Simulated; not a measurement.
## Lattice constant a of insulating or semiconducting compounds of the fluorite structure type: r2SCAN against PBEsol

unnamed code (plane waves, PAW); cells keep the symmetry of their structure type. The program is a plane-wave DFT code; potentials: the later of its two PAW sets. Static lattice, each level relaxed to under 0.1 GPa.

Here x stands for PBEsol a and y for r2SCAN less PBEsol.

```
solid  PBEsol a (Å)  r2SCAN less PBEsol (Å)
-----  ------------  ----------------------
HfO2          5.044                   0.015
ZrO2          5.064                   0.025
CdF2          5.384                   0.005
CaF2          5.421                       ?
BaF2          6.137                   0.057
SrCl2         6.908                   0.087
```

Using a straight line, estimate the missing y at x = 5.421 from the other rows, showing the fit.

With u = x - 5.7, the rows have u = -0.6560, -0.6360, -0.3160, 0.4370, 1.2080. Means: u 0.0074000, y 0.0378. About the means, the sum of products is 0.10129 and the sum of squares of u is 2.5846; the slope is their ratio. Least squares gives y = 0.0375 + 0.03919·u. Residuals (row less fit): 0.0032, 0.0124, -0.0201, 0.0024, 0.0022; standard error 0.0139 (degrees of freedom: 3). The slope is 0.0392 with a standard error of 0.0086. At the withheld row, u = -0.2790, so y = 0.0375 + 0.03919 × (-0.2790) = 0.0266 Å. The calculation gives 0.018 Å, 0.0086 Å below the prediction (10.5 % of the range of y in the table). The row lies between fitted rows. From the scatter of the fitted rows alone, a prediction at this place has a standard error of 0.0154 Å, so the miss is 0.6 times that.

HfO2 is here the high-temperature cubic form, which is unstable at 0 K; the monoclinic form is the stable one. ZrO2 is here the high-temperature cubic form, which is unstable at 0 K; the monoclinic form is the stable one. The rows are a random draw from the solids of this series computed here; series whose standard error about the line passes 12 to 30 % of the range of y, or with no trend, aren't shown in this form.
